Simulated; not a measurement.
The parent structure is MoTe₂ (space group P6_3/mmc, No. 194; a = 3.4340 Å, c = 13.3294 Å; layered, stacked along the Cartesian z axis).

Method: PBEsol-D3(BJ) (plane waves to 420 eV, PAW, scalar-relativistic without spin-orbit coupling).

For the base:

The smallest direct gap comes out as 0.79 eV. The lattice parameter a is 3.434 Å. The c/a ratio is 3.882.

Perturbation: hydrostatic tension (pressure −2 GPa).

Question: Predict the mean deformation potential ΔEg/Δln V of the fundamental gap, which is indirect, between the base and the stretched crystal.

Answer: The mean deformation potential ΔEg/Δln V of the indirect gap is +5.2 eV (the gap grows from 0.328 eV to 0.524 eV).

Question: What does the calculation give for the smallest direct gap after the change?

Answer: The smallest direct gap grows by 0.176 eV to 0.96 eV.

Question: Predict the new lattice parameter a.

Answer: The lattice parameter a grows by 0.031 Å (3.434 Å → 3.465 Å).

Question: What happens to the c/a ratio?

Answer: The c/a ratio increases by 0.0398 (3.882 → 3.921).

Spin-orbit coupling, missing from the scalar runs, can matter with Te. Load acts through the strain it causes; cell and atoms are relaxed under it. Stability against distortions was not tested.

The program is a quantum-chemistry and plane-wave code.
